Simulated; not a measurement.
The reference is HfC in the rock salt structure (space group Fm-3m, No. 225; relaxed with 0.1 eV smearing).

```yaml
crystal:
  lattice:
    - [0.00000, 2.32568, 2.32568]
    - [2.32568, 0.00000, 2.32568]
    - [2.32568, 2.32568, 0.00000]
  atoms:
    - { symbol: C, position: [0.00000, 0.00000, 0.00000] }
    - { symbol: Hf, position: [0.50000, 0.50000, 0.50000] }
```

Cartesian axes are those of the cell as printed.

All numbers come from PBE, no SOC.

One change was made to it. Results:

The ratio −ε⊥/ε∥ comes out as 0.52; the shortest interatomic distance decreases by 0.018 Å to 2.307 Å; the energy rises by 11 meV/atom.

Question: Which change produced these results?
A) biaxial strain −1.62 %, plane normal [111]
B) strain tensor (xx, yy, zz, yz, xz, xy) = (−0.69, −2.06, +1.08, +0.38, +0.38, +0.41) %
C) biaxial strain +1.53 %, plane normal [110]

Answer: A, biaxial strain −1.62 %, plane normal [111]. For comparison, the ratio −ε⊥/ε∥ in the other runs: biaxial strain +1.53 %, plane normal [110] gives 0.47.

A biaxial case was relaxed in a doubled cell and then solved in the primitive one. Relaxations can't break the symmetry they start with, and stability was not tested.
